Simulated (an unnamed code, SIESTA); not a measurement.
# One structure in several programs: Hf2Ni (I4/mcm, 6 atoms in the cell)

Self-consistent single point.

```
Hf2Ni
1.0
   -3.17787     3.17787     2.61804
    3.17787    -3.17787     2.61804
    3.17787     3.17787    -2.61804
Hf Ni
4 2
Direct
  0.83439   0.66561   0.50000
  0.16561   0.33439   0.50000
  0.66561   0.16561   0.83122
  0.33439   0.83439   0.16878
  0.75000   0.75000   0.00000
  0.25000   0.25000   0.00000
```

Shared settings, as the unnamed code writes them: kpoints.mp_grid.grid = 6 6 6; magnetization.spin_orbit = true; scf.occupations.method = fermi_dirac; scf.occupations.width = 0.0073 Ry. Potentials and cutoffs stand in the table.

```json
[
 {"code": "unnamed code", "model": "PBEsol with spin-orbit coupling, PAW files made with PBE", "pressure (GPa)": "-2.74", "largest force (eV/Å)": "0.103", "cutoff": "default"},
 {"code": "SIESTA", "model": "GGA PBEsol with spin-orbit coupling, numerical atomic orbitals DZP, PseudoDojo PBEsol fully relativistic norm-conserving potentials (rewritten from UPF to PSML)", "pressure (GPa)": "–", "largest force (eV/Å)": "0.104", "cutoff": "grid 300 Ry"}
]
```

A dash marks a value that a program does not give, or that is left out as unsure.

The spread over the programs that give each value: largest force within 0.001 eV/Å.

SIESTA uses small atom-centred bases, whose incompleteness enters pressures, forces and empty levels differently from a plane-wave cutoff.

The starting cell comes from a database of computed structures (which also holds hypothetical and non-ambient phases and stackings), without a prior relaxation at this level.

Keys are those of the unnamed code.
